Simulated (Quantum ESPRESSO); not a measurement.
Output of a Quantum ESPRESSO run (abridged):

```
     G-vector sticks info
     --------------------
     sticks:   dense  smooth     PW     G-vecs:    dense   smooth      PW
     Sum        1273    1273    357                48601    48601    7403

     bravais-lattice index     =            6
     lattice parameter (alat)  =       6.8550  a.u.
     unit-cell volume          =     459.2948 (a.u.)^3
     number of atoms/cell      =            6
     number of atomic types    =            3
     number of electrons       =        48.00
     number of Kohn-Sham states=           28
     kinetic-energy cutoff     =      85.0000  Ry
     charge density cutoff     =     340.0000  Ry
     scf convergence threshold =      1.0E-09
     mixing beta               =       0.5000
     number of iterations used =            8  plain     mixing
     Exchange-correlation= SLA  PW   NOGX NOGC
                           (   1   4   0   0   0   0   0)

     crystal axes: (cart. coord. in units of alat)
               a(1) = (   1.000000   0.000000   0.000000 )
               a(2) = (   0.000000   1.000000   0.000000 )
               a(3) = (   0.000000   0.000000   1.425823 )

     reciprocal axes: (cart. coord. in units 2 pi/alat)
               b(1) = (  1.000000  0.000000  0.000000 )
               b(2) = (  0.000000  1.000000  0.000000 )
               b(3) = (  0.000000  0.000000  0.701350 )

     ./Sc.upf
     Pseudo is Norm-conserving + core correction, Zval = 11.0
     Using radial grid of 1622 points,  6 beta functions with:

     ./O.upf
     Pseudo is Norm-conserving + core correction, Zval =  6.0
     Using radial grid of  926 points,  5 beta functions with:

     ./F.upf
     Pseudo is Norm-conserving + core correction, Zval =  7.0
     Using radial grid of  824 points,  5 beta functions with:

     atomic species   valence    mass     pseudopotential
     Sc               11.00    44.95590     Sc( 1.00)
     O                 6.00    15.99900     O ( 1.00)
     F                 7.00    18.99840     F ( 1.00)

     16 Sym. Ops., with inversion, found ( 8 have fractional translation)

   Cartesian axes

     site n.     atom                  positions (alat units)
         1        Sc     tau(   1) = (   0.5000000   0.0000000   1.0064169  )
         2        Sc     tau(   2) = (   0.0000000   0.5000000   0.4194057  )
         3        O      tau(   3) = (   0.0000000   0.0000000   0.7129113  )
         4        O      tau(   4) = (   0.5000000   0.5000000   0.7129113  )
         5        F      tau(   5) = (   0.5000000   0.5000000   0.0000000  )
         6        F      tau(   6) = (   0.0000000   0.0000000   0.0000000  )

     number of k points=    30
                       cart. coord. in units 2pi/alat
        k(    1) = (   0.0000000   0.0000000   0.0000000), wk =   0.0081633
        k(    2) = (   0.0000000   0.0000000   0.1402699), wk =   0.0163265
        k(    3) = (   0.0000000   0.0000000   0.2805398), wk =   0.0163265
   [... 27 lines left out ...]

     Dense  grid:    48601 G-vectors     FFT dimensions: (  48,  48,  60)

     Initial potential from superposition of free atoms

     starting charge      47.9954, renormalised to      48.0000

     Self-consistent Calculation

     iteration #  1     ecut=    85.00 Ry     beta= 0.50
     Davidson diagonalization with overlap
     ethr =  1.00E-02,  avg # of iterations =  2.0

     total energy              =    -358.16327183 Ry
     estimated scf accuracy    <       1.68991234 Ry

     iteration #  2     ecut=    85.00 Ry     beta= 0.50
     Davidson diagonalization with overlap
     ethr =  3.52E-03,  avg # of iterations =  5.0

     total energy              =    -358.50463526 Ry
     estimated scf accuracy    <       1.32598638 Ry

     iteration #  3     ecut=    85.00 Ry     beta= 0.50
     Davidson diagonalization with overlap
     ethr =  2.76E-03,  avg # of iterations =  4.7

     total energy              =    -358.79018678 Ry
     estimated scf accuracy    <       0.03565931 Ry

   [... 7 blocks of this kind left out ...]

     iteration # 11     ecut=    85.00 Ry     beta= 0.50
     Davidson diagonalization with overlap
     ethr =  1.63E-09,  avg # of iterations =  2.2

     total energy              =    -358.80216761 Ry
     estimated scf accuracy    <       0.00000015 Ry

     iteration # 12     ecut=    85.00 Ry     beta= 0.50
     Davidson diagonalization with overlap
     ethr =  3.08E-10,  avg # of iterations =  4.9

     End of self-consistent calculation

          k = 0.0000 0.0000 0.0000 (  6065 PWs)   bands (ev):

   -39.6651 -39.6147 -18.8983 -18.5539 -18.5539 -18.4778 -18.4292 -18.4292
   -14.2320 -13.4398  -8.5578  -7.5885   2.1898   2.9388   2.9388   3.1711
     4.2937   4.2937   5.2078   5.2078   6.0706   6.7839   7.1936   7.1936
    11.6942  11.9981  12.4511  13.4220

          k = 0.0000 0.0000 0.1403 (  6049 PWs)   bands (ev):

   -39.6635 -39.6163 -18.8665 -18.5500 -18.5500 -18.5195 -18.4331 -18.4331
   -14.2078 -13.4368  -8.5930  -7.6062   2.4757   2.9502   2.9502   3.4250
     4.2025   4.2025   5.2794   5.2794   5.6264   6.3922   7.2326   7.2326
    11.7337  11.9781  12.4833  12.6757

   [... 28 blocks of this kind left out ...]

     highest occupied, lowest unoccupied level (ev):     7.3988   11.6942

!    total energy              =    -358.80216765 Ry
     estimated scf accuracy    <          9.5E-10 Ry

     The total energy is the sum of the following terms:
     one-electron contribution =    -108.19549065 Ry
     hartree contribution      =      79.13523636 Ry
     xc contribution           =     -70.34024162 Ry
     ewald contribution        =    -259.40167174 Ry

     convergence has been achieved in  12 iterations

     Forces acting on atoms (cartesian axes, Ry/au):

     atom    1 type  1   force =     0.00000000    0.00000000   -0.00893302
     atom    2 type  1   force =     0.00000000    0.00000000    0.00893302
     atom    3 type  2   force =     0.00000000    0.00000000    0.00000000
     atom    4 type  2   force =     0.00000000    0.00000000    0.00000000
     atom    5 type  3   force =     0.00000000    0.00000000    0.00000000
     atom    6 type  3   force =     0.00000000    0.00000000    0.00000000

     Total force =     0.012633     Total SCF correction =     0.000054

          total   stress  (Ry/bohr**3)                   (kbar)     P=     -124.12
  -0.00085472   0.00000000   0.00000000         -125.73        0.00        0.00
   0.00000000  -0.00085472   0.00000000            0.00     -125.73        0.00
   0.00000000   0.00000000  -0.00082182            0.00        0.00     -120.89

   JOB DONE.
```

Question: What input produced this log?

Answer: Other spellings and defaults could give the same log, and not every line can be read from it. The input that was run (DFT, LDA (PW92), plane waves, PseudoDojo standard norm-conserving (LDA) pseudopotentials):

```fortran
&control
 calculation = 'scf',
 prefix = 'ScOF',
 outdir = './out',
 pseudo_dir = './',
 tprnfor = .true.,
 tstress = .true.,
/
&system
 ibrav = 6,
 A = 3.6275200000,
 C = 5.1722000000,
 nat = 6,
 ntyp = 3,
 ecutwfc = 85,
 occupations = 'fixed',
 nbnd = 28,
/
&electrons
 conv_thr = 1.0d-9,
 mixing_beta = 0.5,
/
ATOMIC_SPECIES
Sc    44.9559  Sc.upf
O     15.9990  O.upf
F     18.9984  F.upf
ATOMIC_POSITIONS crystal
Sc    0.5000000000    0.0000000000    0.7058500000
Sc    0.0000000000    0.5000000000    0.2941500000
O     0.0000000000    0.0000000000    0.5000000000
O     0.5000000000    0.5000000000    0.5000000000
F     0.5000000000    0.5000000000    0.0000000000
F     0.0000000000    0.0000000000    0.0000000000
K_POINTS automatic
7 7 5  0 0 0
```

The starting cell comes from a database of computed structures (which also holds hypothetical and non-ambient phases and stackings), without a prior relaxation at this level. With a pressure of about -12 GPa the cell is away from its equilibrium volume at this level.
